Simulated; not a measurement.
Ag₂S in the anti-fluorite structure (space group Fm-3m, No. 225; a model cell, its experimental status unchecked)

```xyz
3
Lattice="0.0000 3.1181 3.1181 3.1181 0.0000 3.1181 3.1181 3.1181 0.0000" Properties=species:S:1:pos:R:3 pbc="T T T"
S      0.0000     0.0000     0.0000
Ag     1.5591     1.5591     1.5591
Ag     4.6772     4.6772     4.6772
```

Level of theory: PBE, PAW, 420 eV (scalar-relativistic without spin-orbit coupling), earlier PAW set. Settings: 13×13×13 k-points, 0.05 eV Fermi–Dirac smearing.

```json
{
 "volume_per_atom": "20.21 Å³",
 "density": "6.79 g/cm³",
 "band_gap": "zero",
 "total_energy": "-5361.081 eV/atom (σ→0; compares only within this code and set-up)"
}
```

Whether these cells are dynamically stable was not tested. The final runs are not spin-polarised. This is not the structure that Ag2S has at room temperature and ambient pressure. A zero or small gap of Ag2S can be the functional's error rather than a property of the material.
